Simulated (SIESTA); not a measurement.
A self-consistent single point of BAs (R3m, 2 atoms in the cell) with SIESTA

Computed with SIESTA 5.4.2 with GGA PBE, numerical atomic orbitals DZP, PseudoDojo PBE standard norm-conserving potentials (rewritten from UPF to PSML).

The input file:

```
# files in the folder: B.psml As.psml (PseudoDojo PBE standard)
SystemName  BAs
SystemLabel bas

NumberOfAtoms                2
NumberOfSpecies              2
%block ChemicalSpeciesLabel
  1 5 B
  2 33 As
%endblock ChemicalSpeciesLabel
LatticeConstant              1.0 Ang
%block LatticeVectors
     0.000000000    2.382830000    2.382830000
     2.382830000    0.000000000    2.382830000
     2.382830000    2.382830000    0.000000000
%endblock LatticeVectors
AtomicCoordinatesFormat      Ang
%block AtomicCoordinatesAndAtomicSpecies
     0.028865603    0.028865603    0.028865603  1
     1.191415000    1.191415000    1.191415000  2
%endblock AtomicCoordinatesAndAtomicSpecies

XC.functional                GGA
XC.authors                   PBE
PAO.BasisSize                DZP
PAO.EnergyShift              0.005 Ry
MeshCutoff                   400 Ry
%block kgrid.MonkhorstPack
    4   0   0  0.0
    0   4   0  0.0
    0   0   4  0.0
%endblock kgrid.MonkhorstPack
OccupationFunction           FD
ElectronicTemperature        20.0 meV

MaxSCFIterations             150
SCF.Mixer.Method             Broyden
SCF.Mixer.Weight             0.1
SCF.Mixer.History            8
SCF.DM.Tolerance             1.0E-05
Diag.ParallelOverK           true
WriteForces                  true
```

Log, with long lists cut:

```
reinit: Reading from file input.fdf

reinit: System Name: BAs
reinit: System Label: bas

coor:   Atomic-coordinates input format  =     Cartesian coordinates
coor:                                          (in Angstroms)

siesta: Atomic coordinates (Bohr) and species
siesta:      0.05455   0.05455   0.05455  1        1
siesta:      2.25145   2.25145   2.25145  2        2

siesta: System type = bulk

initatomlists: Number of atoms, orbitals, and projectors:      2    31    26

siesta: ******************** Simulation parameters ****************************
redata: Spin configuration                          = none
redata: Time-Reversal Symmetry                      = T
redata: Number of Atomic Species                    =        2
redata: Mesh Cutoff                                 =   400.0000 Ry
redata: Net charge of the system                    =     0.0000 |e|
redata: Min. number of SCF Iter                     =        0
redata: Max. number of SCF Iter                     =      150
redata: SCF convergence failure will abort job
redata: SCF mix quantity                            = Hamiltonian
redata: Mix DM or H after convergence               =   F
redata: Recompute H after scf cycle                 =   F
redata: Mix DM in first SCF step                    =   T
redata: No kicks to SCF
redata: DM Mixing Weight for Kicks                  =     0.5000
redata: Require Harris convergence for SCF          =   F
redata: Harris energy tolerance for SCF             =     0.000100 eV
redata: Require DM convergence for SCF              =   T
redata: DM tolerance for SCF                        =     0.000010
redata: Require EDM convergence for SCF             =   F
redata: EDM tolerance for SCF                       =     0.001000 eV
redata: Require H convergence for SCF               =   T
redata: Hamiltonian tolerance for SCF               =     0.001000 eV
redata: Require (free) Energy convergence for SCF   =   F
redata: (free) Energy tolerance for SCF             =     0.000100 eV
redata: Using DFT-D3 dispersion                     =   F
redata: Using Saved Data (generic)                  =   F
redata: Method of Calculation                       = Diagonalization
redata: Electronic Temperature                      =   232.0904 K
redata: Number of TDED substeps                     =        3
redata: Dynamics option                             = Single-point calculation
redata: Save all siesta data in one NC              =   F
redata: ***********************************************************************

%block SCF.Mixers
  Broyden
%endblock SCF.Mixers

%block SCF.Mixer.Broyden
  # Mixing method
  method broyden

  # Mixing options
  weight 0.1000
  weight.linear 0.1000
  weight.prime 0.1000
  history 8
%endblock SCF.Mixer.Broyden

DM_history_depth set to one: no extrapolation allowed by default for geometry relaxation
Size of DM history Fstack: 1
Total number of electrons:    18.000000
Total ionic charge:    18.000000

* ProcessorY, Blocksize:    1  32

* Orbital distribution balance (max,min):    31    31

k-point displ. along   1 input, could be:     0.00    0.50
k-point displ. along   2 input, could be:     0.00    0.50
k-point displ. along   3 input, could be:     0.00    0.50
 Kpoints in:           48 . Kpoints trimmed:           44

siesta: k-grid: Number of k-points = 44
siesta: k-points from Monkhorst-Pack grid
siesta: k-cutoff (effective) =     6.740 Ang
siesta: k-point supercell and displacements
siesta: k-grid:     4     0     0      0.000
siesta: k-grid:     0     4     0      0.000
siesta: k-grid:     0     0     4      0.000

diag: Algorithm                                     = D&C
diag: Parallel over k                               =   F
diag: Use parallel 2D distribution                  =   F
diag: Parallel block-size                           = 32
diag: Parallel distribution                         =     1 x     1
diag: Used triangular part                          = Lower
diag: Absolute tolerance                            =  0.100E-15
diag: Orthogonalization factor                      =  0.100E-05
diag: Memory factor                                 =  1.0000

superc: Internal auxiliary supercell:     5 x     5 x     5  =     125
superc: Number of atoms, orbitals, and projectors:    250   3875   3250

                        Single-point calculation

superc: Internal auxiliary supercell:     5 x     5 x     5  =     125
superc: Number of atoms, orbitals, and projectors:    250   3875   3250

outcell: Unit cell vectors (Ang):
        0.000000    2.382830    2.382830
        2.382830    0.000000    2.382830
        2.382830    2.382830    0.000000

outcell: Cell vector modules (Ang)   :    3.369831    3.369831    3.369831
outcell: Cell angles (23,13,12) (deg):     60.0000     60.0000     60.0000
outcell: Cell volume (Ang**3)        :     27.0588
new_DM -- step:     1
Initializing Density Matrix...

Attempting to read DM from file... Failed...
DM filled with atomic data:

InitMesh: MESH = 36 x 36 x 36 = 46656
InitMesh: Mesh cutoff (required, used) =   400.000   473.132 Ry

stepf: Fermi-Dirac step function

        iscf     Eharris(eV)        E_KS(eV)     FreeEng(eV)     dDmax    Ef(eV) dHmax(eV)
   scf:    1    -2958.188442    -2964.418675    -2964.418675  1.775766 -4.347930  2.953862
   scf:    2    -2965.034596    -2964.739333    -2964.739333  0.044334 -3.740089  2.233403
   scf:    3    -2965.359538    -2965.178112    -2965.178112  0.147600 -3.747374  0.218763
   scf:    4    -2965.178187    -2965.178200    -2965.178200  0.005503 -3.755298  0.197957
   scf:    5    -2965.180252    -2965.179330    -2965.179330  0.025361 -3.701267  0.029201
   scf:    6    -2965.179382    -2965.179357    -2965.179357  0.000411 -3.702857  0.023431
   scf:    7    -2965.179417    -2965.179389    -2965.179389  0.000999 -3.710752  0.015062
   scf:    8    -2965.179423    -2965.179410    -2965.179410  0.001398 -3.721870  0.002838
   scf:    9    -2965.179411    -2965.179410    -2965.179410  0.000255 -3.723858  0.000729
   scf:   10    -2965.179410    -2965.179410    -2965.179410  0.000048 -3.724060  0.000144
   scf:   11    -2965.179410    -2965.179410    -2965.179410  0.000007 -3.724074  0.000129

SCF Convergence by DM+H criterion
max |DM_out - DM_in|         :     0.0000070775
max |H_out - H_in|      (eV) :     0.0001286811
SCF cycle converged after 11 iterations

Using DM_out to compute the final energy and forces

siesta: E_KS(eV) =            -2965.1794

siesta: E_KS - E_eggbox =     -2965.1794

siesta: Atomic forces (eV/Ang):
     1   -0.573890   -0.573890   -0.573890
     2    0.573374    0.573374    0.573374
   Tot   -0.000516   -0.000516   -0.000516
   Max    0.573890
   Res    0.573632    sqrt( Sum f_i^2 / 3N )
   Max    0.573890    constrained

Stress tensor Voigt[x,y,z,yz,xz,xy] (kbar):      -84.42      -84.42      -84.42      -16.09      -16.09      -16.09
(Free)E + p*V (eV/cell)    -2963.7537
Target enthalpy (eV/cell)    -2965.1794

siesta: Program's energy decomposition (eV):
siesta: Ebs     =      -497.541230
siesta: Eions   =      3141.533652
siesta: Ena     =       147.223136
siesta: Ekin    =      2128.088283
siesta: Enl     =     -1419.237544
siesta: Eso     =         0.000000
siesta: Edftu   =         0.000000
siesta: DEna    =         0.250269
siesta: DUscf   =         0.548711
siesta: DUext   =         0.000000
siesta: Ex      =      -643.379038
siesta: Ec      =       -37.139576
siesta: Exc     =      -680.518614
siesta: Eharris =     -2965.179410
siesta: Etot    =     -2965.179410
siesta: FreeEng =     -2965.179410

siesta: Atomic forces (eV/Ang):
siesta:      1   -0.573890   -0.573890   -0.573890
siesta:      2    0.573374    0.573374    0.573374
siesta: ----------------------------------------
siesta:    Tot   -0.000516   -0.000516   -0.000516

siesta: Stress tensor (static) (eV/Ang**3):
siesta:    -0.052688   -0.010040   -0.010040
siesta:    -0.010040   -0.052688   -0.010040
siesta:    -0.010040   -0.010040   -0.052688

siesta: Cell volume =         27.058840 Ang**3

siesta: Pressure (static):
siesta:                Solid            Molecule  Units
siesta:           0.00057385          0.00030542  Ry/Bohr**3
siesta:           0.05268822          0.02804282  eV/Ang**3
siesta:          84.41583531         44.92955505  kBar
```

The run converged in 11 iterations.

The starting cell has typed, rounded lattice constants, without a prior relaxation at this level. Its lattice was rescaled by up to half a per cent. One atom was moved a little off its site on purpose. Values carry the incompleteness of an atom-centred basis. With a pressure of about 8 GPa the cell is away from its equilibrium volume at this level.
